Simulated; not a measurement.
## Computed paths: Zn vacancy in hcp Zn, neutral cell

System: Zn vacancy in hcp Zn (neutral cell). Level of theory: PBE, PAW (plane waves to 420 eV).

Settings: 36 host sites, the relaxed PBE lattice, a 2×2×2 k-point mesh shifted by half a step along c, smearing 0.10 eV, spin-restricted, no image-charge correction. The hop runs within the basal plane; the different hop between neighbouring basal planes was not run. No zero-point or tunnelling terms. Forms of the defect that were not tried may lie lower.

Barriers: single points on a 4×4×3 k-point mesh shifted by half a step along c at the bands' geometries (they differ from the bands' own by up to 0.12 eV, and are uncertain by about as much).

```
Route                                       Start site over the lowest site run (eV)  Hop (Å)  Forward barrier (eV)  Backward barrier (eV)                                                                                 Neighbours at the start                                Neighbours at the saddle                        Saddle order  Forward, on the band's own sampling (eV)
------------------------------------------  ----------------------------------------  -------  --------------------  ---------------------  ------------------------------------------------------------------------------------------------------  ------------------------------------------------------  ----------------------------------  ----------------------------------------
a nearby Zn atom hops onto the vacant site                                      0.00     2.56                  0.39                   0.39  Zn at 2.58, Zn at 2.62, Zn at 2.65, Zn at 2.67, Zn at 2.71, 2 Zn at 2.79, 2 Zn at 2.90, 2 Zn at 3.00 Å  2 Zn at 2.42, 2 Zn at 2.70, 3 Zn at 2.96, Zn at 2.97 Å  not checked, on a symmetry element                                      0.27
```

Paths come from climbing-image nudged elastic band runs.  A band can be held on a symmetry element, so unchecked saddle points there may be too high.
